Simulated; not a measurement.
The reference is BeSe in the zinc blende structure (space group F-43m, No. 216; a = 5.1618 Å). Axes: x, y, z lie along the cube axes.

Method: plane-wave PAW DFT at the r2SCAN level (unnamed code 500 eV), without spin-orbit coupling.

Before the change:

- Valley order = X along ⟨100⟩ 3.12 eV
- Valence-band top at Γ = 0.00, 0.00, 0.00 eV
- Smallest direct gap = 5.04 eV
- Electron mass = 0.84 mₑ along k, 0.27 mₑ across (at X)

Modification: the symmetric strain tensor [-0.0154 -0.0004 0.0186; -0.0004 0.0001 -0.0011; 0.0186 -0.0011 -0.0078], atoms relaxed at fixed cell.

Predict the new valley order.

The valley order (the lowest conduction-band minima on the path, energy above the VBM, named in the base's zone) goes from X along ⟨100⟩ 3.12 eV to X along [100] 2.82 eV; X along [001] 2.88 eV; X along [010] 2.89 eV.

What does the calculation give for the energy relative to the base after the change?

The energy grows by 8.6 meV/atom.

How does this affect the valence-band top at Γ?

The valence-band top at Γ (three highest levels, from the VBM) goes from 0.00, 0.00, 0.00 eV to 0.00, -0.25, -0.33 eV.

Estimate the effect on the smallest direct gap.

The smallest direct gap drops by 0.214 eV, from 5.04 eV to 4.82 eV.

Predict the new electron mass.

The electron mass becomes 0.82 mₑ along k, 0.27 mₑ across (at X) (base: 0.84 mₑ along k, 0.27 mₑ across (at X)).

Effective masses come from finite differences of ±0.01 Å⁻¹. Along k means along the line from Γ to the band edge. Whether these cells are dynamically stable was not tested.
